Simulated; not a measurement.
How the smallest direct gap on the k points sampled of antifluorite Na2Te moves with the method

No measured value is used here.

| level (code) | value (eV) | cell (Å³/atom) |
|---|---|---|
| LDA | 2.06 | 29.98 |
| r²SCAN+rVV10 | 2.64 | 31.62 |
| G0W0@HSE06 | 3.93 ± 0.004 | 32.81 |
| G0W0@r²SCAN | 3.82 ± 0.002 | 32.81 |

Computed values are for a static lattice. Levels without +SOC have no spin–orbit coupling; where heavier elements are present it shifts gaps, mostly down, and can invert bands.  A ± on a computed value is a rough bar: the spread of its extrapolation, a floor set from checks against published values, or a statistical error. G0W0@HSE06: GW on a hybrid start was not checked against another program. Values are at the level's own equilibrium cell; G0W0@HSE06 at a fixed cell, not relaxed at this level and not confirmed as the measured one; G0W0@r²SCAN at a fixed cell, not relaxed at this level and not confirmed as the measured one. Cutoffs differ between the levels. The program's density-functional and Hartree–Fock values are scalar-relativistic unless marked +SOC, with PAW data made under PBE.

The program is a code for electronic structure.
